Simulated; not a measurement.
Consider MgO in the rock salt structure (space group Fm-3m, No. 225).

```
MgO
1.0
    0.00000     2.12722     2.12722
    2.12722     0.00000     2.12722
    2.12722     2.12722     0.00000
O Mg
1 1
Direct
  0.00000   0.00000   0.00000
  0.50000   0.50000   0.50000
```

Cartesian axes are those of the cell as printed.

Level of theory: PBE/PAW, no spin-orbit coupling, earlier PAW set.

For the base:

| Quantity | Result |
|---|---|
| Valence-band top at Γ | 0.00, 0.00, 0.00 eV |
| Gap character | direct at Γ |
| Band gap | 4.46 eV |

Now apply this change: the cell is stretched by 4.97 % along x with no lateral relaxation, atoms relaxed at fixed cell.

Task: Predict the new energy relative to the base, valence-band top at Γ, stress, gap character and band gap.

Result: The energy increases by 16 meV/atom; the valence-band top at Γ (three highest levels, from the VBM) becomes 0.00, -0.10, -0.10 eV (base: 0.00, 0.00, 0.00 eV); the stress (xx, yy, zz, yz, xz, xy; compression positive) comes out as (-9.76, -4.05, -4.05, 0.00, 0.00, 0.00) GPa; the gap character stays direct at Γ; the band gap decreases by 0.51 eV to 3.95 eV.

The cells carry an imposed strain or load. No phonon test of stability was made. Labels are those of the standard path for the cell's own space group.
